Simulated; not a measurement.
# O on the 1x1 (10-10) surface of wurtzite ZnO (cut with top plane O + Zn), one in a 2x1 cell, started at the site 'hollow O'

Host crystal: wurtzite ZnO, with a band gap (PBE, scalar-relativistic without spin-orbit coupling).

All values below come from r2SCAN, at the PBE geometry and the start's symmetry (plane waves to 500 eV, PAW).

Model: 33-atom slab, 9.4 Å thick at the start under the adsorbate (thin: gaps and levels are the slab's own), 3x4x1 mesh, Fermi-Dirac 0.01 eV, dipole correction, single point; no symmetry held, on the structure that PBE left; spin-polarised, no spin-orbit, no U, no dispersion correction. The starting moment vanished. The program's check for a lower electronic state was not made. At the end it is bonded to O + Zn. In PBE it is, or lies within 0.03 eV of, the lowest of the starts that converged; the order may differ at this level.

```
Quantity                                                                                                                                                                  Result
---------------------------------------------------------------------------------------------------------------  ---------------------------------------------------------------
energy of the end state, in which the adsorbate paired with a surface O atom, against ½ O2(g) at the same level                                                          1.06 eV
change of the step from the bottom to the top vacuum level, against the clean slab                                                                                       0.99 eV
height of the binding atom over the mean of the host atoms within 0.3 Å of the top one                                                                                   1.072 Å
magnetic moment of the cell                                                                                                                                              0.00 μB
note                                                                                                             in the relaxation the adsorbate left its starting site by 0.8 Å
cost                                                                                                                                                     roughly 11 core-minutes
```

A negative adsorption energy means that the adsorbate is more stable on the surface than in its reference.
